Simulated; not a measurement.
Base system: MoS2 in the 2H-MoS2 type structure (space group P6_3/mmc, No. 194; a = 3.109 Å, c = 11.709 Å; layered, stacked along the Cartesian z axis).

Now apply this change: hydrostatic tension (pressure −1 GPa).

Levels (PAW, earlier PAW set): PBEsol-D3(BJ) (420 eV, scalar-relativistic without spin-orbit coupling); r2SCAN (500 eV, no spin-orbit coupling).

The geometry is relaxed with PBEsol-D3(BJ).

PBEsol-D3(BJ) gap character: indirect, Γ → K–Γ (44 % along)
PBEsol-D3(BJ) lowest conduction level above the VBM at special points: K 1.05 eV; H 1.06 eV; M 1.61 eV; L 1.64 eV
PBEsol-D3(BJ) width of the top valence band: 1.83 eV

**Question.** How does going to r2SCAN change the gap character, lowest conduction level above the VBM at special points and width of the top valence band?

**Answer.** The gap character stays indirect, Γ → K–Γ (44 % along); the lowest conduction level above the VBM at special points becomes K 1.14 eV; H 1.14 eV; M 1.72 eV; L 1.76 eV (PBEsol-D3(BJ): K 1.05 eV; H 1.06 eV; M 1.61 eV; L 1.64 eV); the width of the top valence band goes up by 0.05 eV, from 1.83 eV to 1.88 eV.

Single points use the geometry relaxed with PBEsol-D3(BJ). Their cutoffs differ, which shifts pressures a little. Load acts through the strain it causes; cell and atoms are relaxed under it. Stability against distortions was not tested.
